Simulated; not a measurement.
# AlN: response to strain

Base system: AlN in the zinc blende structure (space group F-43m, No. 216; a = 4.403 Å). Axes: x, y, z lie along the cube axes.

Strains are applied to the cell and any free atomic positions relax.

Method: PBE (plane waves to 420 eV, PAW, spin-orbit coupling left out).

Candidates:
(a) uniaxial strain ε_zz = −0.50 %
(b) uniaxial strain ε_zz = +1.50 %
(c) uniaxial strain ε_zz = −2.50 %

Base values:

- Band gap = 3.31 eV

Q: Order them by band gap, lowest first.

A: (c) uniaxial strain ε_zz = −2.50 % (3.19 eV), (b) uniaxial strain ε_zz = +1.50 % (3.26 eV), (a) uniaxial strain ε_zz = −0.50 % (3.29 eV)

Whether these cells are dynamically stable was not tested. This is not the structure that AlN has at room temperature and ambient pressure.

The program is a code for electronic structure.
